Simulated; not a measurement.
Start from InAs in the zinc blende structure (space group F-43m, No. 216; a = 6.1863 Å). Axes: x, y, z lie along the cube axes.

Calculations: PBE, no spin-orbit coupling.

Base values:

The shortest interatomic distance is 2.679 Å, the pressure is 0.0 GPa and the band gap is zero.

Modification: uniaxial strain ε_zz = +2.50 %, all other strain components held at zero; the atoms relax in the strained cell.

Task: What happens to the shortest interatomic distance, energy relative to the base, pressure and band gap?

Result: The shortest interatomic distance goes up by 0.0225 Å, from 2.679 Å to 2.701 Å; the energy grows by 3.9 meV/atom; the pressure (mean of the normal stresses, compression positive) goes from zero to -1.1 GPa; the band gap is still zero.

The mesh was chosen for an insulator and is coarse for the gapless case. Stability against distortions was not tested. All final runs are without spin polarisation. A zero or small gap of InAs can be the functional's error rather than a property of the material.
